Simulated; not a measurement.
## Mg2Sn: energy against volume

Mg2Sn (antifluorite, Fm-3m, 24.660 Å³/atom at rest, cube axes along x, y and z) under an equal strain ε along all three axes. LDA in a plane-wave DFT program (PAW, default set), 420 eV, 15×15×15 Γ-centred mesh, Fermi-Dirac smearing 0.10 eV; ions are relaxed within the symmetry of each cell.

Here V stands for volume and E for E less E0.

```
volume (Å³/atom)  E less E0 (meV/atom)  pressure (GPa)
----------------  --------------------  --------------
22.506                               ?               ?
23.210                           13.67            3.22
23.567                            7.54            2.33
23.928                            3.27            1.50
24.292                            0.79            0.73
24.660                            0.00            0.01
25.032                            0.83           -0.67
25.407                            3.19           -1.29
25.786                            7.02           -1.88
26.169                           12.24           -2.42
```

Task: Fit E against V with the third-order Birch-Murnaghan form, a cubic in V^(-2/3), and predict the withheld value at V = 22.506.

Result: With u = V^(-2/3) - 0.1181, the rows have u = 0.0047994, 0.0035551, 0.0023284, 0.0011224, -0.0000667, -0.0012390, -0.0023917, -0.0035283, -0.0046489. Least squares gives E = 0.002 + 50.1·u + 579975·u² + 626329·u³. Residuals (row less fit): -0.001, 0.002, -0.001, 0.000, -0.001, 0.001, -0.001, 0.002, -0.001; standard error 0.002 (degrees of freedom: 5). Its minimum lies at u = -0.0000432, so V0 = (0.1180568)^(-3/2) = 24.65. There d²E/du² = 1160000 and d³E/du³ = 3758000, so B0 = (4/9) × 24.65^(-7/3) × 1160000 × 0.160218 = 46.7 GPa (the last factor turns the table's units into GPa). At the withheld row, u = 0.0073492, so E = 0.002 + 50.1 × 0.0073492 + 579975 × 0.0073492² + 626329 × 0.0073492³ = 31.944 meV/atom. The calculation gives 31.91 meV/atom, 0.034 meV/atom below the prediction (0.1 % of the range of E in the table). The row lies outside the fitted rows, so this is an extrapolation. The fitted rows scatter only by rounding.

This level leaves no gap over 0.05 eV at linear strains ε of -3.00, -2.00, -1.50, -1.00, -0.50, 0.00, 0.50, 1.00, 1.50 and 2.00 %, where the mesh may be coarse. Other structures, which can take over under pressure, weren't tried. Rows are the converged runs of the series near zero and its far end; series whose fitted rows scatter by over a few per cent of the range, as at a crossing or softening among them, aren't shown in this form.
